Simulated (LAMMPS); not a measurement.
LAMMPS 22 Jul 2025, classical MD, SNAP (Ge_Zuo_JPCA2020.snapcoeff): Ge, 1000 atoms.

```
Quantity                                                                                            Result
-----------------------------------------------  ---------------------------------------------------------
task                                                                                               MD, nve
potential                                        SNAP, Ge_Zuo_JPCA2020.snapcoeff Ge_Zuo_JPCA2020.snapparam
copies of the repeat unit                                                                            5×5×5
shape (slab and sphere leave vacuum in the box)                                                       bulk
steps                                                                                                  400
timestep                                                                                              1 fs
thermo                                                                                                  50
newton                                                                                        on (default)
atom_modify sort (bins of 2 Å where set)                                                    1000 (default)
comm_style                                                                                 brick (default)
box                                                                                   28.3 × 28.3 × 28.3 Å
start                                                  generated diamond lattice, warmed in an untimed run
```

All runs start from one configuration, warmed at this fixed volume for 300 steps under a thermostat at 600 K. The run at a skin of 2 Å has a mean temperature of 600 K and a mean pressure of 5.5 GPa.

Single runs; times are not shown.

With neigh_modify every 1 delay 0 check yes, skins of 0.1, 0.3, 0.5, 1, 1.5, 2, 3 Å were run. Further schedules:
- skin 2 Å, every 10 delay 0 check yes
- skin 0.3 Å, every 10 delay 0 check yes
- skin 0.3 Å, every 100 delay 0 check no
- skin 2 Å, every 100 delay 0 check no
- skin 1 Å, every 1 delay 10 check yes
- skin 1 Å, every 100 delay 0 check no
- skin 0.3 Å, every 1 delay 10 check yes

A schedule rebuilds too seldom if it shows a dangerous build, rebuilds less often than the check at every step does at that skin, or fails.

Name the settings that rebuild less often than the motion of the atoms asks.

With the check at every step the rebuilds are 80 at 0.1 Å, 28 at 0.3 Å, 16 at 0.5 Å, 7 at 1 Å, 2 at 1.5 Å, 0 at 2 Å, 0 at 3 Å. Too seldom: skin 0.3 Å, every 10 delay 0 check yes; skin 0.3 Å, every 100 delay 0 check no; skin 1 Å, every 100 delay 0 check no.

```tsv
setting	rebuilds	dangerous builds	list entries an atom	change of the total energy (meV/atom)
skin 0.1 Å, every 1 delay 0 check yes	80	—	30.1	+0.0019
skin 0.3 Å, every 1 delay 0 check yes	28	—	33.0	+0.0019
skin 0.5 Å, every 1 delay 0 check yes	16	—	35.4	+0.0019
skin 1 Å, every 1 delay 0 check yes	7	—	45.9	+0.0019
skin 1.5 Å, every 1 delay 0 check yes	2	—	62.3	+0.0019
skin 2 Å, every 1 delay 0 check yes	0	—	83.4	+0.0019
skin 3 Å, every 1 delay 0 check yes	0	—	117	+0.0019
skin 2 Å, every 10 delay 0 check yes	0	0	83.4	+0.0019
skin 0.3 Å, every 10 delay 0 check yes	20	0	33.0	+0.0019
skin 0.3 Å, every 100 delay 0 check no	4	not counted	33.0	−0.49
skin 2 Å, every 100 delay 0 check no	4	not counted	83.2	+0.0019
skin 1 Å, every 1 delay 10 check yes	7	0	45.9	+0.0019
skin 1 Å, every 100 delay 0 check no	4	not counted	45.9	+0.0019
skin 0.3 Å, every 1 delay 10 check yes	28	0	33.0	+0.0019
```

Where the energy changes as in the checked runs, the late rebuilds cost nothing that shows in this run. List entries are as LAMMPS prints them (Ave neighs/atom).
